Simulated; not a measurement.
Starting structure for SiH4 on the (100) surface of germanium (2x1 monohydride; a constructed slab, bottom: dihydride, held), one in a cell of 66 Å², started at the site 'top H'.

```xyz
49
Lattice="8.1459 0.0000 0.0000 0.0000 8.1459 0.0000 0.0000 0.0000 31.5000" Properties=species:S:1:pos:R:3 pbc="T T T"
Ge     2.0365     0.0000    10.5506
Ge     2.0365     4.0729    10.5506
Ge     6.1094     0.0000    10.5506
Ge     6.1094     4.0729    10.5506
Ge     2.0365     2.0365    11.9906
Ge     2.0365     6.1094    11.9906
Ge     6.1094     2.0365    11.9906
Ge     6.1094     6.1094    11.9906
Ge    -0.0190     2.0365    13.4171
Ge    -0.0190     6.1094    13.4171
Ge     4.0920     2.0365    13.4171
Ge     4.0920     6.1094    13.4171
Ge    -0.0367     0.0000    14.8481
Ge    -0.0367     4.0729    14.8481
Ge     4.1096     0.0000    14.8481
Ge     4.1096     4.0729    14.8481
Ge     2.0365     0.0000    16.1882
Ge     2.0365     4.0729    16.1882
Ge     6.1094     0.0000    16.3753
Ge     6.1094     4.0729    16.3753
Ge     2.0365     2.0365    17.5704
Ge     2.0365     6.1094    17.5704
Ge     6.1094     2.0365    17.8529
Ge     6.1094     6.1094    17.8529
Ge     0.1234     2.0365    19.1560
Ge     0.1234     6.1094    19.1560
Ge     3.9496     2.0365    19.1560
Ge     3.9496     6.1094    19.1560
Ge     0.7734     0.0000    20.4184
Ge     0.7734     4.0729    20.4184
Ge     3.2995     0.0000    20.4184
Ge     3.2995     4.0729    20.4184
H      3.2426     0.0000     9.5455
H      3.2426     4.0729     9.5455
H      0.8304     0.0000     9.5455
H      0.8304     4.0729     9.5455
H      7.3155     0.0000     9.5455
H      7.3155     4.0729     9.5455
H      4.9033     0.0000     9.5455
H      4.9033     4.0729     9.5455
H      0.2488     0.0000    21.8827
H      0.2488     4.0729    21.8827
H      3.8241     0.0000    21.8827
H      3.8241     4.0729    21.8827
Si     0.2488     0.0000    24.0827
H      1.6488     0.0000    23.5827
H     -0.4512     1.2124    23.5827
H     -0.4512    -1.2124    23.5827
H      0.2488     0.0000    25.5727
```

Calculation: PBE with D3(BJ) dispersion (plane waves to 420 eV, PAW).

Model: 49-atom slab, 12.3 Å thick at the start with caps and adatoms under the adsorbate (thin: gaps and levels are the slab's own), 3x3x1 mesh, Fermi-Dirac 0.01 eV, dipole correction, 24 atoms held, the rest relaxed; start symmetry kept, larger cells not searched; no spin, no spin-orbit, no U. Held atoms (counted from 1): 1, 2, 3, 4, 5, 6, 7, 8, 9, 10, 11, 12, 13, 14, 15, 16, 33, 34, 35, 36, 37, 38, 39, 40.

Question: Which atoms move most when this structure relaxes, how far, and what energy is gained?

Answer: the energy falls by 0.13 eV. At the end no host atom lies within bonding distance. In D3-corrected PBE it is, or lies within 0.03 eV of, the lowest of the starts that converged. Moves over a fifth of the largest (Å, atoms counted from 1):

```csv
atom,Δx,Δy,Δz
H46,0.14,0.00,0.50
Si45,0.13,0.00,0.48
H47,0.13,0.01,0.48
H48,0.13,-0.01,0.48
H49,0.11,0.00,0.48
H41,-0.02,0.00,-0.10
```

Path of the relaxation:

```json
[
 {"step": "1", "E − E_final (eV)": "0.132", "largest force component (eV/Å)": "0.369"},
 {"step": "2", "E − E_final (eV)": "0.032", "largest force component (eV/Å)": "0.204"},
 {"step": "3", "E − E_final (eV)": "0.007", "largest force component (eV/Å)": "0.059"},
 {"step": "4", "E − E_final (eV)": "0.001", "largest force component (eV/Å)": "0.020"},
 {"step": "5", "E − E_final (eV)": "0.001", "largest force component (eV/Å)": "0.011"},
 {"step": "6", "E − E_final (eV)": "0.000", "largest force component (eV/Å)": "0.005"},
 {"step": "7", "E − E_final (eV)": "0.000", "largest force component (eV/Å)": "0.006"}
]
```
